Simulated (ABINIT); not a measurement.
## Several settings converged on TiC (I4mm, 2 atoms in the cell)

```
CELL_PARAMETERS angstrom
      0.00000     2.15850     2.15850
      2.15850     0.00000     2.15850
      2.15850     2.15850     0.00000
ATOMIC_POSITIONS crystal
  Ti 0.01158 0.01158 0.98842
  C  0.50000 0.50000 0.50000
```

Base method: PBE, norm-conserving pseudopotentials (PseudoDojo nc-sr-05 PBE standard) (plane waves; ABINIT).

Base settings: pseudos = [Ti.upf, C.upf]; ecut = 42 Ha; ixc = 11; occopt = 3; tsmear = 0.1 eV; ngkpt = 6 6 6; nshiftk = 1; shiftk = 0 0 0; potentials = PseudoDojo nc-sr-05 PBE standard; nband = 13.

The count of work is k-points × plane waves × bands × iterations; it is no time. Core times come from one kind of shared machine, to one figure; runs under 30 s give none.

**Shifted k-point meshes**

In this ladder: shiftk = 0.5 0.5 0.5; chksymbreak = 0. This single shift gives a mesh without the crystal's fourfold symmetry, which ABINIT accepts only with that check off; the errors of the coarse steps include this mismatch.

Only quantities that move along the ladder and can be compared are tabulated.

| ngkpt | free energy less the last step's (meV/atom) | pressure (GPa) | largest difference of a force vector from the last step's (eV/Å) | count of work / last | core time / last (rough) |
|---|---|---|---|---|---|
| 2 2 2 | -85.80 | 3.31 | 0.226 | 0.0081 | – |
| 4 4 4 | 13.53 | 3.39 | 0.020 | 0.054 | – |
| 6 6 6 | 3.48 | 3.27 | 0.014 | 0.17 | 0.1 |
| 8 8 8 | 0.37 | 3.21 | 0.005 | 0.39 | 0.2 |
| 10 10 10 | -0.07 | 3.19 | 0.002 | 0.75 | 0.5 |
| 11 11 11 | 0.00 | 3.19 | 0.000 | 1.0 | 1 |

Coarsest ngkpt that holds the pressure within 0.1 GPa of the last step, with all finer ones: 6 6 6, at 0.17 of the last step's count of work and about 0.1 of the last step's time; the step before is off by 0.20 GPa.

Coarsest ngkpt that holds the forces within 0.01 eV/Å of the last step, with all finer ones: 8 8 8, at 0.39 of the last step's count of work and about 0.2 of the last step's time; the step before is off by 0.014 eV/Å.

Coarsest ngkpt that holds the free energy within 5 meV/atom of the last step, with all finer ones: 6 6 6, at 0.17 of the last step's count of work and about 0.1 of the last step's time; the step before is off by 14 meV/atom.

**The k-point mesh at a smearing width of 0.05 eV**

In this ladder: tsmear = 0.05 eV.

The second cell is the first with its lattice scaled by 0.98.

Only quantities that move along the ladder and can be compared are tabulated.

```csv
ngkpt,free energy less the last step's (meV/atom),energy of the compressed cell less the first (meV/atom),pressure (GPa),largest difference of a force vector from the last step's (eV/Å),count of work / last
5 5 5,15.88,43.75,3.31,0.215,0.044
7 7 7,2.42,43.40,3.18,0.027,0.098
10 10 10,0.36,43.56,3.20,0.002,0.25
12 12 12,-0.27,43.51,3.18,0.000,0.40
17 17 17,0.00,43.47,3.17,0.000,1.0
```

Coarsest ngkpt that holds the pressure within 0.1 GPa of the last step, with all finer ones: 7 7 7, at 0.098 of the last step's count of work; the step before is off by 0.14 GPa.

Coarsest ngkpt that holds the energy of the compressed cell less the first within 0.2 meV/atom of the last step, with all finer ones: 7 7 7, at 0.098 of the last step's count of work; the step before is off by 0.29 meV/atom.

Coarsest ngkpt that holds the forces within 0.02 eV/Å of the last step, with all finer ones: 10 10 10, at 0.25 of the last step's count of work; the step before is off by 0.027 eV/Å.

The energy difference between the two cells stays within 1 meV/atom of the last step's from 5 5 5 on, the total only from 10 10 10 on: much of the error is common to both cells and cancels.

**The SCF threshold**

In this ladder: tolvrs = default.

The mesh stays at the base's, so the ladder's end is converged at best in this setting alone.

Only quantities that move along the ladder and can be compared are tabulated.

```csv
toldfe,free energy less the last step's (meV/atom),pressure (GPa),count of work / last
0.0037 Ha,1.17,-2.68,0.26
3.7e-05 Ha,0.00,3.19,0.42
3.7e-07 Ha,0.00,3.21,0.47
3.7e-09 Ha,0.00,3.21,0.53
3.7e-14 Ha,0.00,3.21,1.0
```

Coarsest toldfe that holds the pressure within 0.2 GPa of the last step, with all finer ones: 3.7e-05 Ha, at 0.42 of the last step's count of work; the step before is off by 5.9 GPa.

Coarsest toldfe that holds the free energy within 1 meV/atom of the last step, with all finer ones: 3.7e-05 Ha, at 0.42 of the last step's count of work; the step before is off by 1.2 meV/atom.

On the base run: the starting cell has typed, rounded lattice constants, without a prior relaxation at this level. Its lattice was rescaled by up to half a per cent. One atom was moved a little off its rock-salt site on purpose, which lowers the symmetry to I4mm. Spin polarisation is off. In the base run, with a pressure of about 3 GPa the cell is away from its equilibrium volume at this level. Without a gap this mesh is coarse (it stands for a supercell whose shortest vector is 18 Å).
